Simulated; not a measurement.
Starting structure for Ti on the 1x1 (100) surface of fcc Cu, one in a 2x2 cell, started at the site 'hollow Cu-Cu-Cu-Cu over Cu at depth 1.8 Å'.

```yaml
crystal:
  lattice:
    - [5.13360, 0.00000, 0.00000]
    - [0.00000, 5.13360, 0.00000]
    - [0.00000, 0.00000, 24.50000]
  atoms:
    - { symbol: Cu, position: [0.25000, 0.25000, 0.39086] }
    - { symbol: Cu, position: [0.25000, 0.75000, 0.39086] }
    - { symbol: Cu, position: [0.75000, 0.25000, 0.39086] }
    - { symbol: Cu, position: [0.75000, 0.75000, 0.39086] }
    - { symbol: Cu, position: [0.00000, 0.00000, 0.46272] }
    - { symbol: Cu, position: [0.00000, 0.50000, 0.46272] }
    - { symbol: Cu, position: [0.50000, 0.00000, 0.46272] }
    - { symbol: Cu, position: [0.50000, 0.50000, 0.46272] }
    - { symbol: Cu, position: [0.25000, 0.25000, 0.53728] }
    - { symbol: Cu, position: [0.25000, 0.75000, 0.53728] }
    - { symbol: Cu, position: [0.75000, 0.25000, 0.53728] }
    - { symbol: Cu, position: [0.75000, 0.75000, 0.53728] }
    - { symbol: Cu, position: [0.00000, 0.00000, 0.60914] }
    - { symbol: Cu, position: [0.00000, 0.50000, 0.60914] }
    - { symbol: Cu, position: [0.50000, 0.00000, 0.60914] }
    - { symbol: Cu, position: [0.50000, 0.50000, 0.60914] }
    - { symbol: Ti, position: [0.25000, 0.25000, 0.70628] }
```

Level of theory: PBE (plane waves to 420 eV, PAW).

Set-up: 17 atoms, 5.3 Å thick at the start under the adsorbate (thin: gaps and levels are the slab's own); mesh 6x6x1; 0.1 eV smearing; dipole correction on; 8 atoms held, the rest relaxed; start symmetry kept, larger cells not searched; spin-polarised, no spin-orbit, no U, no dispersion correction. Held atoms (counted from 1): 1, 2, 3, 4, 5, 6, 7, 8.

Q: Which atoms move most when this structure relaxes, how far, and what energy is gained?

A: the energy falls by 0.78 eV. The run ends with a moment of 1.9 μB a cell. At the end it is bonded to 4 Cu. In PBE it is, or lies within 0.03 eV of, the lowest of the starts that converged. Moves over a fifth of the largest (Å, atoms counted from 1):

| atom | Δx | Δy | Δz |
|---|---|---|---|
| Ti17 | 0.00 | 0.00 | -0.65 |

Path of the relaxation:

```csv
step,E − E_final (eV),largest force component (eV/Å)
1,0.783,1.743
2,0.416,1.523
3,0.259,1.340
4,0.029,0.392
5,0.001,0.034
6,0.000,0.017
```
